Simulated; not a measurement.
**BeS under a change: biaxial strain +0.90 %, plane normal [111], relaxed out of plane**

Base system: BeS in the zinc blende structure (space group F-43m, No. 216; a = 4.838 Å). Axes: x, y, z lie along the cube axes.

One thing is altered: biaxial strain +0.90 %, plane normal [111], relaxed out of plane (Cartesian); in-plane vectors clamped, the third vector and the atoms free.

Method: PBEsol/PAW, spin-orbit coupling left out. Settings: 12×12×12 k-points, 0.05 eV Fermi–Dirac smearing.

The volume per atom goes up by 0.204 Å³, from 14.15 Å³ to 14.36 Å³ and the space group changes from F-43m (No. 216) to R3m (No. 160). The energy goes up by 1.6 meV/atom and the pressure (mean of the normal stresses, compression positive) goes from zero to -1.35 GPa. The band gap decreases by 0.03 eV, from 2.91 eV to 2.88 eV and the gap character is indirect, Γ → F. The smallest direct gap drops by 0.117 eV to 5.43 eV and the hole mass amounts to 0.20 mₑ out of plane, 1.2 mₑ in plane (at Γ). The valence-band top at Γ (three highest levels, from the VBM) becomes 0.00, -0.09, -0.09 eV (base: 0.00, 0.00, 0.00 eV) and the out-of-plane strain comes out as -0.36 %. The ratio −ε⊥/ε∥ amounts to 0.40 and the mean in-plane stress (compression positive) comes out as -2.0 GPa.

Final structure (turned so that z lies along the plane normal):

```
CELL_PARAMETERS angstrom
      3.45172     0.00000     0.00000
      1.72586     2.98927     0.00000
      1.72586    -0.99642     2.78319
ATOMIC_POSITIONS crystal
  S  0.49905 0.25048 0.75143
  Be 0.00095 0.99952 0.99857
```

Effective masses come from finite differences of ±0.01 Å⁻¹. No phonon test of stability was made. k-point labels follow each cell's own Brillouin zone.
